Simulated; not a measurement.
The starting structures come from a database of crystals and need not be the phases stable at ambient conditions.

 Where the default PAW files enter, the runs use the earlier of the program's two default sets.

Evanescent states of TlGaSe2 (I4/mcm, not sure to be the ambient phase, 8 atoms a cell, 25.7 Å³ an atom) along the normal of (110)

All values below come from r2SCAN (plane waves, PAW).

No gap correction and no spin-orbit coupling.

Energies count from the valence-band top; κ is the least over a 6×6 mesh across the current.

| E (eV) | κ (1/Å) | where |
|---|---|---|
| 0.03 | 0.052 | off Γ |
| 0.09 | 0.088 | off Γ |
| 0.15 | 0.111 | off Γ |
| 0.21 | [?] | off Γ |
| 0.27 | [?] | off Γ |
| 0.33 | [?] | off Γ |
| 0.39 | [?] | off Γ |
| 0.45 | [?] | off Γ |
| 0.51 | [?] | off Γ |
| 0.57 | [?] | off Γ |
| 0.63 | 0.106 | off Γ |
| 0.69 | 0.079 | off Γ |
| 0.75 | 0.012 | off Γ |

### Question
What belongs in the gaps?

### Answer

- 0.21, κ (1/Å): 0.128
- 0.27, κ (1/Å): 0.142
- 0.33, κ (1/Å): 0.154
- 0.39, κ (1/Å): 0.159
- 0.45, κ (1/Å): 0.150
- 0.51, κ (1/Å): 0.139
- 0.57, κ (1/Å): 0.125
